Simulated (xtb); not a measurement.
xtb 6.7.1, GFN2-xTB: Cd(NMe2)(k2OAc) (CC1[O][Cd](<-[O]=1)[N](C)C), 17 atoms. The geometry is a generated start, not checked to be a minimum at this level.

- method = GFN2-xTB
- --acc = 1 (default)
- --etemp (K) = 300 (default)
- detailed input (--input) = none: ANC optimiser, Lindh (1995) Hessian, microcycle=20, maxdispl=1.0, hlow=0.01 (default)
- basis functions = 41
- valence electrons = 44

```xyz
17

Cd    -0.2604    -0.0154     0.0918
N      0.1161    -2.0094    -0.2162
C      1.2135    -2.5361     0.5715
C      0.2914    -2.3544    -1.6145
H      1.2183    -3.6295     0.4815
H      2.2039    -2.1717     0.2456
H      1.0688    -2.2816     1.6256
H      1.2370    -1.9784    -2.0461
H      0.2995    -3.4475    -1.7085
H     -0.5488    -1.9686    -2.1993
C     -1.1243     3.8412     0.7977
C     -0.7926     2.3901     0.5143
O     -1.7313     1.5682     0.3897
O      0.4102     2.0483     0.4234
H     -0.3699     4.4846     0.3551
H     -2.1118     4.0749     0.4130
H     -1.1194     3.9853     1.8756
```

Charge 0 and multiplicity 1 are set for this test and not shown to be the ground state.

The structure is relaxed from this start with --opt LEVEL for the levels crude, sloppy, loose, lax, normal, tight, vtight, extreme, once each. Up to the end of the extreme run atoms move by at most 1.6 Å along an axis.

Q: Choose the cheapest level whose final energy lies within 20 meV of that of extreme.

A: normal: 68 cycles against 185, ending 7.8 meV above.

```csv
level,cycles,energy above the extreme run (meV),gradient norm (eV/Å)
crude,1,340,0.096
sloppy,1,340,0.096
loose,1,340,0.096
lax,1,340,0.096
normal,68,7.8,0.012
tight,97,0.67,0.027
vtight,152,0.086,0.0014
extreme,185,—,0.0011
```
